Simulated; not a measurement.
Quick settings and what they miss: WSi2 (P1, 3 atoms in the cell)

Self-consistent single point.

```
WSi2
1.0
   -1.60500     1.60500     3.91500
    1.60500    -1.60500     3.91500
    1.60500     1.60500    -3.91500
Si W
2 1
Direct
  0.65975   0.66745   0.00199
  0.34001   0.33567   0.00106
  0.00024   0.99689   0.99695
```

Level of theory: PBEsol, harder PAW files (source: dft) made with PBE (plane waves).

Base settings: basis.ecutwfc = 760 eV; kpoints.mp_grid.grid = 8 8 10; hamiltonian.xc = pbesol; hamiltonian.pseudopotentials = {kind: paw, source: dft}; scf.occupations.method = cold; scf.occupations.width = 0.1 eV.

Tight run (finer mesh or higher cutoff; not a proven limit): basis.ecutwfc: 760 eV → 1065 eV; kpoints.mp_grid.grid: 8 8 10 → 11 11 14; scf.convergence.dr2_threshold: default (1e-07 eV) → 1e-09 eV. It gave Fermi level (on the code's own zero) 18.70 eV; pressure -0.93 GPa; largest force (vector length) 0.513 eV/Å.

Quick runs, as changes from the base:
- A: the base itself
- B: basis.ecutwfc: 760 eV → 530 eV; kpoints.mp_grid.grid: 8 8 10 → 8 8 8; scf.occupations.method: cold → gaussian; scf.occupations.width: 0.1 eV → 0.2 eV
- C: basis.ecutwfc: 760 eV → 455 eV; kpoints.mp_grid.grid: 8 8 10 → 3 3 3; scf.occupations.method: cold → gaussian; scf.occupations.width: 0.1 eV → 0.5 eV; kpoints.mp_grid.shift: default → 0.5 0.5 0.5; scf.convergence.dr2_threshold: default (1e-07 eV) → 0.001 eV
- D: basis.ecutwfc: 760 eV → 380 eV; kpoints.mp_grid.grid: 8 8 10 → 2 2 2; scf.convergence.dr2_threshold: default (1e-07 eV) → 0.0001 eV
- E: basis.ecutwfc: 760 eV → 455 eV; kpoints.mp_grid.grid: 8 8 10 → 1 1 1; hamiltonian.xc: pbesol → lda [LDA (PW92)]
- F: basis.ecutwfc: 760 eV → 380 eV; kpoints.mp_grid.grid: 8 8 10 → 4 4 4; scf.convergence.dr2_threshold: default (1e-07 eV) → 0.0001 eV

Energies are extrapolated to zero smearing width, which holds to low order in the width alone.

Dashes: time of C, D, E, F, under 30 s; energy of E, another energy zero.

† marks runs with another functional, U, potentials or spin treatment: their distance from the tight run is not a convergence error alone.

The count of work is k-points × plane waves × bands × iterations; it is no time. Core times come from one kind of shared machine and are given to one figure; runs under 30 s give none.

Pressures in the table are the program's without its Pulay estimate, at a fixed set of plane waves; the tight run's value above holds the estimate.

The starting cell has typed, rounded lattice constants, without a prior relaxation at this level. Its atoms were displaced at random from the sites of space group no. 139. Spin polarisation is off.

| run | energy less tight (meV/atom) | pressure less tight (GPa) | largest miss in a force vector (eV/Å) | count of work / tight | core time / tight (rough) |
|---|---|---|---|---|---|
| A | 0.6 | 0.02 | 0.012 | 0.21 | 0.3 |
| B | 275.1 | -33.16 | 0.023 | 0.083 | 0.1 |
| C | 2135.5 | -193.97 | 0.016 | 0.0032 | – |
| D | 14535.1 | -1119.78 | 0.455 | 0.0013 | – |
| E† | – | -156.78 | 0.674 | 0.00060 | – |
| F | 14022.1 | -1095.94 | 0.218 | 0.0060 | – |

Among the runs at the tight run's level, the energy misses run from 0.6 to 14535.1 meV/atom.

Keys are those of the program.
